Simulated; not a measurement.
Start from GaCuSe₂ in the chalcopyrite structure (space group I-42d, No. 122; a = 5.608 Å, c = 11.096 Å).

All numbers come from DFT with r2SCAN, PAW potentials and a 500 eV plane-wave cutoff, spin-orbit coupling left out, earlier PAW set.

For the base:

Valence-band top at Γ: 0.00, -0.11, -0.11 eV
c/a ratio: 1.979
Volume per atom: 21.81 Å³
Electron mass: 0.071 mₑ along c, 0.079 mₑ across (at Γ)

Perturbation: H takes the place of Cu on all its sites; the structure is relaxed again within the same space group, which holds H at the centre of its Se₄ tetrahedron.

Question: What does the calculation give for the valence-band top at Γ, c/a ratio, volume per atom and electron mass after the change?

Answer: The valence-band top at Γ (three highest levels, from the VBM) changes from 0.00, -0.11, -0.11 eV to 0.00, -0.04, -0.04 eV; the c/a ratio grows by 0.021 to 2.000; the volume per atom drops by 2.99 Å³ (21.81 Å³ → 18.82 Å³); the electron mass becomes 0.040 mₑ along c, 0.044 mₑ across (at Γ) (base: 0.071 mₑ along c, 0.079 mₑ across (at Γ)).

The levels and masses belong to the bands next to the band gap. Masses are band curvatures over ±0.01 Å⁻¹ around the edge. No phonon test of stability was made. With H held by symmetry at 2.20 Å from four Se atoms, much longer than a normal H–Se bond, it would probably move off-centre towards one or two of them if set free, and the bands would change with it. As relaxed here, GaHSe2 is a hypothetical phase, not in the database extracts checked. All final runs are without spin polarisation.
